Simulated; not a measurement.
The parent structure is Ca$_{2}$FeH$_{6}$ (space group Fm-3m, No. 225; a = 6.9292 Å; non-magnetic; a cell from a computed database, its experimental status unchecked). Axes: x, y, z lie along the cube axes.

Level of theory: PBEsol, PAW, 420 eV (no spin-orbit coupling).

It is then changed as follows: the cell is stretched by 3.37 % along x with no lateral relaxation, atoms relaxed at fixed cell.

### Question
Predict the stress tensor and what it implies for the stiffness.

### Answer
Stress of the strained cell less that of the base (GPa, compression positive):
```
  -4.41    0.00    0.00
   0.00   -0.77    0.00
   0.00    0.00   -0.77
```

Then −Δσ_ii/ε with ε = 0.0337 gives secant stiffness values (nonlinear terms included at this strain): C11 ≈ 131 GPa, C12 ≈ 23 GPa and C13 ≈ 23 GPa.

As a check, the harmonic strain energy −½ V₀ Δσ:ε is 4.3 meV/atom; the computed energy rise is 4.4 meV/atom.

Whether these cells are dynamically stable was not tested. Seeded moments were not kept for the base. All final runs are without spin polarisation.
